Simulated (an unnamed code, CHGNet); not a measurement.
For SiNi2 (P6₃/mmc, No. 194, 6 atoms in the cell; start mp-507; a measured phase of this formula has another space group), the machine-learned potential CHGNet-r²SCAN (trained on r²SCAN data) gives:

| Item | Value |
|---|---|
| lattice parameter a | 3.888 Å |
| lattice parameter c | 4.872 Å |

**Question.** What does r²SCAN+rVV10 (unnamed code, plane waves, PAW) give for the same quantities?

**Answer.** 
- lattice constant a: 3.862 Å (shrinks by 0.7 %)
- lattice parameter c: 4.910 Å (rises by 0.8 %)

Changes are worked out from the printed values.

Unless a cell is named, each level is at its own relaxed cell (CHGNet-r²SCAN 10.63, r²SCAN+rVV10 10.57 Å³/atom).

The crystal itself was run without spin with r²SCAN+rVV10; a magnetic state was not tried in these runs.

Caveats: the relaxation could not lower the start's symmetry, so the cell can be a saddle point above a distorted one (CHGNet-r²SCAN, r²SCAN+rVV10). The unnamed code's density-functional and Hartree–Fock values are scalar-relativistic unless marked +SOC, with PAW data made under PBE.

A start named mp-… is a Materials Project structure, which need not be a measured phase.
